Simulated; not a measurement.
## CdSiP2: carrier doping

The parent structure is CdSiP2 in the chalcopyrite structure (space group I-42d, No. 122).

```xyz
8
Lattice="-2.8221 2.8221 5.2500 2.8221 -2.8221 5.2500 2.8221 2.8221 -5.2500" Properties=species:S:1:pos:R:3 pbc="T T T"
Cd     0.0000     2.8221     2.6250
Cd     0.0000     0.0000     0.0000
Si     2.8221     0.0000     2.6250
Si     0.0000     0.0000     5.2500
P      1.4110     1.6519    -1.3125
P      1.4110     1.1701     3.9375
P      3.9922     1.4110     1.3125
P     -1.1701     1.4110     6.5625
```

Carriers are added at fixed cell with a uniform background; the Fermi–Dirac width is that of 300 K.

All numbers come from an electronic-structure code, PBEsol, PAW, cutoff 420 eV, no spin-orbit coupling.

Notes on the quantities. Fermi level from band edge: Fermi level relative to the doped band's edge (positive inside the band; to 0.05 eV).

```json
[
 {"variant": "undoped", "gap between the host's bands": "1.24 eV", "Fermi level from band edge": "–"},
 {"variant": "electrons 2.0×10^21 cm⁻³", "gap between the host's bands": "1.22 eV", "Fermi level from band edge": "+0.60 eV"},
 {"variant": "electrons 3.0×10^21 cm⁻³", "gap between the host's bands": "1.20 eV", "Fermi level from band edge": "+0.70 eV"},
 {"variant": "electrons 1.0×10^22 cm⁻³", "gap between the host's bands": "1.12 eV", "Fermi level from band edge": "+1.05 eV"},
 {"variant": "holes 2.0×10^21 cm⁻³", "gap between the host's bands": "1.28 eV", "Fermi level from band edge": "+0.30 eV"},
 {"variant": "holes 3.0×10^21 cm⁻³", "gap between the host's bands": "1.31 eV", "Fermi level from band edge": "+0.35 eV"},
 {"variant": "holes 1.0×10^22 cm⁻³", "gap between the host's bands": "1.47 eV", "Fermi level from band edge": "+0.55 eV"}
]
```

Charged cell with a jellium background: band edges are those of the host's band count, energies are not comparable with the neutral cell, and many-body gap narrowing is missing. Stability against distortions was not tested.
